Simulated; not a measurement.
Structure of amorphous Zr20O40H2 (periodic cell):

```
CELL_PARAMETERS angstrom
      9.22729     0.00000     0.00000
      0.00000     9.22729     0.00000
      0.00000     0.00000     9.22729
ATOMIC_POSITIONS crystal
  Zr 0.09041 0.97170 0.88501
  Zr 0.72113 0.37018 0.60332
  Zr 0.52163 0.46675 0.00740
  Zr 0.08960 0.82705 0.28830
  Zr 0.35086 0.42337 0.66634
  Zr 0.82131 0.52325 0.22184
  Zr 0.93633 0.17899 0.23102
  Zr 0.93600 0.37301 0.88525
  Zr 0.20298 0.75135 0.63426
  Zr 0.58116 0.91825 0.59222
  Zr 0.43458 0.86767 0.89290
  Zr 0.53146 0.23320 0.30956
  Zr 0.68646 0.11711 0.96645
  Zr 0.66720 0.88196 0.27577
  Zr 0.18871 0.61185 0.00163
  Zr 0.82189 0.75914 0.94860
  Zr 0.21688 0.44404 0.33862
  Zr 0.85698 0.69577 0.60190
  Zr 0.27875 0.23369 0.04567
  Zr 0.05332 0.14779 0.57230
  O  0.20756 0.56568 0.76738
  O  0.57371 0.02574 0.78820
  O  0.03361 0.72137 0.48328
  O  0.14908 0.97280 0.65694
  O  0.77951 0.54117 0.45357
  O  0.27279 0.84961 0.39711
  O  0.53152 0.77456 0.38733
  O  0.69347 0.75717 0.76140
  O  0.31171 0.23674 0.27669
  O  0.30002 0.56564 0.49705
  O  0.30357 0.03671 0.93964
  O  0.98414 0.78017 0.77891
  O  0.55872 0.50834 0.75144
  O  0.62912 0.42143 0.23928
  O  0.10896 0.82236 0.06287
  O  0.51564 0.22440 0.07263
  O  0.51785 0.33134 0.51771
  O  0.54577 0.04728 0.42102
  O  0.13078 0.61345 0.23166
  O  0.86336 0.98001 0.95841
  O  0.38052 0.33631 0.86555
  O  0.87430 0.49705 0.71380
  O  0.72740 0.10224 0.22061
  O  0.68975 0.59952 0.04092
  O  0.84665 0.75721 0.21778
  O  0.41016 0.66452 0.97248
  O  0.08515 0.11922 0.08836
  O  0.95111 0.57992 0.99699
  O  0.99698 0.37756 0.29826
  O  0.12967 0.38478 0.98732
  O  0.41539 0.80449 0.67981
  O  0.34046 0.46343 0.13710
  O  0.84791 0.22270 0.51289
  O  0.19961 0.30434 0.54261
  O  0.60054 0.90184 0.05507
  O  0.02199 0.02988 0.37133
  O  0.73270 0.27007 0.81008
  O  0.77295 0.87573 0.49884
  O  0.82889 0.30809 0.06730
  O  0.02326 0.18536 0.78813
  H  0.37835 0.81093 0.38429
  H  0.59424 0.61099 0.74739
```

Methods: PBE, scalar-relativistic without spin-orbit coupling; r2SCAN, scalar-relativistic without spin-orbit coupling; HSE06, scalar-relativistic without spin-orbit coupling. Neutral PBE cell, relaxed on the zone centre alone; sampling for its pressure and energy: a 2×2×2 Γ-centred mesh; Fermi-Dirac width 0.02 eV; no spin polarisation. The usual formal charges leave 2 electrons over, so the level spacing at the Fermi energy parts defect or band states and needn't be the band gap. Exact exchange is cut at the faces of this 9 Å cell, which leaves hybrid gaps a finite-size error.

It comes from a melt-quench run on a machine-learned potential (CHGNet), relaxed afterwards by DFT. O atoms were pushed apart during the dynamics, to hinder bonds among them. The hot cell was widened where its pressure passed 15 GPa and brought back towards the set density. It is the lowest in DFT energy of 2 quenches. It is a model cell: composition and starting density were chosen by hand, and all elements were melted together. No dispersion term was used. The quench was far faster than any real one, so the model tends to hold more defects than a real film. One small periodic cell is one sample of the glass; other quenches scatter about these values. The volume was free in the relaxation, at fixed shape. Cycles of charging lowered its energy after that relaxation.

**Question.** Give the pressure, the energy against reference phases and the spacing of the highest filled and lowest empty levels.

**Answer.** 
```yaml
Pressure on a 2×2×2 Γ-centred mesh: 2.31 GPa
Largest force and stress component on that mesh (the relaxation ran on the zone centre alone): 0.15 eV/Å and 5.2 GPa
Energy relative to monoclinic ZrO2 + H2 gas (lowest mix at this level among the phases computed, not always the ambient ones): 0.201 eV/atom
Level spacing at the Fermi energy on a 2×2×2 Γ-centred mesh (PBE): 0.95 eV
Level spacing at the Fermi energy at the zone centre (PBE): 0.94 eV
Level spacing at the Fermi energy at the zone centre (r2SCAN): 1.12 eV
Level spacing at the Fermi energy at the zone centre (HSE06): 1.68 eV
Distance between the nearest levels spread over more than a fifth of the atoms or a third of the atoms of their main element (six at least) (PBE, zone centre): 0.94 eV
```

**Question.** At PBE and the zone centre, how localised are the states just below and above the Fermi level (participation number: the atoms over which a state spreads)?

**Answer.** The highest filled state is spread over 10.6 atoms' worth, largest on Zr1, with weights by element (charge in smoothed Voronoi cells) Zr 0.64, O 0.35, H 0.00. The lowest empty state is spread over 24.2 atoms' worth, largest on Zr6, with weights by element (charge in smoothed Voronoi cells) Zr 0.66, O 0.33, H 0.01.

Bonds are counted up to Zr-Zr 3.41 Å, Zr-O 2.62 Å, Zr-H 2.27 Å, O-O 1.58 Å, O-H 1.16 Å, H-H 0.90 Å. Two cations that share two anions don't count as bonded, nor two that share one unless they lie closer than Zr-Zr 3.32 Å.

Added carriers, by PBE, scalar-relativistic without spin-orbit coupling on the zone centre alone. Charged cells keep the cell fixed and stand in a uniform background, with no image correction, at a width of 0.01 eV; where the count is odd the moment is locked at 1 μB, unless the neutral cell bore moments. Each starts from the undistorted neutral geometry alone. PBE's self-interaction favours spread-out carriers, so it can miss traps that a hybrid finds.

**Question.** What happens at PBE when the cell takes an extra electron and the atoms relax?

**Answer.** Relaxation lowers the charged cell by 0.09 eV. The largest moves are O38 0.10 Å, O39 0.08 Å, O27 0.07 Å, O58 0.07 Å. The level that holds the added charge spreads over 19.1 atoms' worth, most on Zr12 (weight 0.12): a carrier spread over the cell. No bond crosses its cut-off with a change of over 0.15 Å (metal-metal contacts aside). Made neutral again at that geometry, the cell lies +0.13 eV from the neutral start.

**Question.** What happens at PBE when the cell takes a hole and the atoms relax?

**Answer.** Relaxation lowers the charged cell by 0.41 eV. The largest moves are Zr15 0.12 Å, O35 0.10 Å, Zr11 0.08 Å, Zr9 0.08 Å. The level that was emptied spreads over 14.0 atoms' worth, most on Zr1 (weight 0.16): a partly localised carrier. No bond crosses its cut-off with a change of over 0.15 Å (metal-metal contacts aside). Made neutral again at that geometry, the cell lies +0.32 eV from the neutral start (a closed shell was imposed there, with levels 0.27 eV apart, so this is an upper bound).

Ahead of the cycles of charging, a PBE run started with 1 μB on atoms that lack a bond or may hold spare charge lost its moments; other starts weren't tried.
